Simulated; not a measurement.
Consider the following.

End structure of the (001) surface of NbP in its 1x1 cell (cut with top plane P, bottom plane Nb), outermost plane spacing 0.94 Å in the ideal cut:

```
CELL_PARAMETERS angstrom
      3.34694     0.00000     0.00000
      0.00000     3.34694     0.00000
      0.00000     0.00000    26.00000
ATOMIC_POSITIONS crystal
  Nb 0.00000 0.50000 0.32099
  P  0.50000 0.00000 0.35221
  Nb 0.00000 0.00000 0.42610
  P  0.50000 0.50000 0.46283
  Nb 0.50000 0.00000 0.53595
  P  0.00000 0.50000 0.57296
  Nb 0.50000 0.50000 0.64691
  P  0.00000 0.00000 0.68206
```

Model: 8-atom slab, Nb4P4, 9.5 Å thick at the start (thin: gaps and levels are the slab's own), 11x11x1 mesh, Fermi-Dirac 0.1 eV, dipole correction, all atoms relaxed; symmetry of the start imposed; no spin, no spin-orbit, no U.

Problem. What is the computed work function of the top face (PBE run with an electronic-structure code)?

Solution. 5.35 eV

Problem. What is the computed surface energy (mean of two unlike faces) (PBE)?

Solution. 2.23 J/m²
